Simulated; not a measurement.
Take BaS in the rock salt structure (space group Fm-3m, No. 225; a = 6.429 Å) as the base. Axes: x, y, z lie along the cube axes.

All numbers come from PBE (plane waves to 420 eV, PAW, no SOC).

Base values:

```
Property                            Result
---------------------  -------------------
Valence-band top at Γ  0.00, 0.00, 0.00 eV
Pressure                         -0.01 GPa
```

Now apply this change: uniaxial strain ε_zz = +0.50 %, all other strain components held at zero, atoms relaxed at fixed cell.

Problem. Estimate the effect on the valence-band top at Γ.

Solution. The valence-band top at Γ (three highest levels, from the VBM) becomes 0.00, 0.00, -0.01 eV (base: 0.00, 0.00, 0.00 eV).

Problem. How does this affect the pressure?

Solution. The pressure (mean of the normal stresses, compression positive) falls by 0.20 GPa, from -0.01 GPa to -0.21 GPa.

The levels and masses belong to the bands next to the band gap. Stability against distortions was not tested.

The program is a quantum-chemistry and plane-wave code.
